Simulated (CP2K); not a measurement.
Predicting one run from its neighbours: the energy against the vacuum, a (001) slab of Sb (cut from a parent of space group no. 166; 6 atoms in the cell)

```
CELL_PARAMETERS angstrom
      4.33155     0.00000     0.00000
     -2.16578     3.75123     0.00000
      0.00000     0.00000    39.81243
ATOMIC_POSITIONS crystal
  Sb 0.00000 0.00000 0.37677
  Sb 0.66667 0.33333 0.62323
  Sb 0.66667 0.33333 0.47160
  Sb 0.33333 0.66667 0.43357
  Sb 0.33333 0.66667 0.56643
  Sb 0.00000 0.00000 0.52840
```

Computed with CP2K with PBEsol, GPW, DZVP-MOLOPT-SR-GTH basis, GTH-PBE potentials (GTH_POTENTIALS).

Base settings: CUTOFF = 400 Ry; REL_CUTOFF = 40 Ry; SMEAR/METHOD = FERMI_DIRAC; ELECTRONIC_TEMPERATURE = 1160.45 K; KPOINTS/SCHEME = MONKHORST-PACK 4 4 1; GAMMA_CENTERED = T; XC_FUNCTIONAL = PBE:PBESOL; Sb/BASIS_SET = DZVP-MOLOPT-SR-GTH-q5; Sb/POTENTIAL = GTH-PBE-q5; METHOD = GPW.

The last step of the ladder, which sets the zero, is vacuum between outermost atoms (Å) = 30.0.

The starting cell has typed, rounded lattice constants, without a prior relaxation at this level. The slab is cut from that crystal, and its faces are unrelaxed. The cut runs through the bilayers, not between them as in natural cleavage, so each face is half a bilayer whose short bonds are broken. Its lattice was rescaled by up to half a per cent. Values carry the incompleteness of an atom-centred basis. The potentials were made for another functional than the one used. Forces in the cell shown exceed 1 eV/Å. Without a gap this mesh is coarse (it stands for a supercell whose shortest in-plane vector is 17 Å).

The differences are negative here: closer images bind.

An empirical form, for a functional without long-range dispersion: the interaction of two facing surfaces decays exponentially with the gap, by the tails of the wave functions or, on ionic faces, by the in-plane pattern of charges: ln|ΔF| = a + b·d. One k-point is taken across the vacuum.

| vacuum (Å) | size of F less the last step's (meV/atom) | ln of it |
|---|---|---|
| 4.0 | 28.58 | 3.353 |
| 5.0 | ? | ? |
| 6.0 | 1.28 | 0.247 |
| 7.0 | 0.34 | -1.079 |
| 8.0 | 0.06 | -2.813 |

**Question.** Fit the line to the 4 rows given and predict the withheld one.

**Answer.** Means: x̄ = 6.2500, ȳ = -0.073000. Σ(x − x̄)(y − ȳ) = -13.34 and Σ(x − x̄)² = 8.750, so b = -1.524 and a = ȳ − b·x̄ = 9.4520; the decay length is 0.66 Å. The largest residual of the fitted rows is 0.14. At x = 5.0 the line gives 1.832, that is 6.25 meV/atom. The run gave 6.08 meV/atom, a miss of 0.17 meV/atom (3 %). The table is a window of a longer ladder. The rows were chosen because the form fits them, the withheld one included, so this shows the method and is no test of the form.

Left out of this page: 7 runs of the series outside the window shown, repeating another row's setting, or not comparable.
